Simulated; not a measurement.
Consider a 16-atom cell of (Al,Mg,Zr)N started in the wurtzite structure, site fractions Al 0.750, Mg 0.125, Zr 0.125, short-range order -0.13 in the first shell of the mixed sites (0 is random, a negative value favours unlike neighbours), space group P1 at the end. Its start:

```xyz
16
Lattice="-3.2257 0.0107 -5.1398 3.2284 -0.0126 -5.1415 3.2472 -5.5789 -0.0019" Properties=species:S:1:pos:R:3 pbc="T T T"
Al     0.0001    -1.8302    -7.7290
Mg     0.0160    -1.8562    -2.5624
Zr     1.6574    -4.6700    -7.7777
Al     1.6067    -4.6531    -2.5671
Al    -1.6294    -0.9414    -5.0591
Al     1.6342    -0.9684    -5.1972
Al     0.0266    -3.6973    -5.1741
Al     3.2260    -3.6839    -5.1036
N     -0.0115    -1.8474    -5.7766
N      3.2533    -1.8757    -5.6463
N      1.6480    -4.6569    -5.6489
N      4.8425    -4.6393    -5.7213
N      1.7084    -1.0096    -3.3102
N      1.5382    -0.8813    -8.3014
N      3.1253    -3.6664    -3.1879
N      3.3587    -3.7706    -8.4377
```

Levels used, each named beside its values: PBE (plane waves to 420 eV, PAW); HSE06 (plane waves to 420 eV, PAW). Geometries and values that name no level are of the first. Scalar-relativistic, without spin–orbit coupling; PBE gaps are too small against experiment. Its k-point mesh 5×5×4, Fermi–Dirac width 0.01 eV. HSE06 ran on meshes of its own (3×3×3); its edges and gaps are taken over the mesh and over extra points off it, mostly where PBE has its edges.

**Question.** Predict the alloy's volume, bond lengths and gap.

**Answer.** 
| Quantity | Value |
|---|---|
| volume per atom | 11.52 Å³ |
| Al–N bonds | 1.930 Å on average, from 1.880 to 1.987 (24) |
| Mg–N bonds | 2.041 Å on average, from 2.025 to 2.058 (4) |
| N–Zr bonds | 2.048 Å on average, from 2.005 to 2.090 (4) |
| PBE gap over the mesh and a search of the zone | 3.22 eV |
| HSE06 gap (3×3×3 mesh) | 4.50 eV |
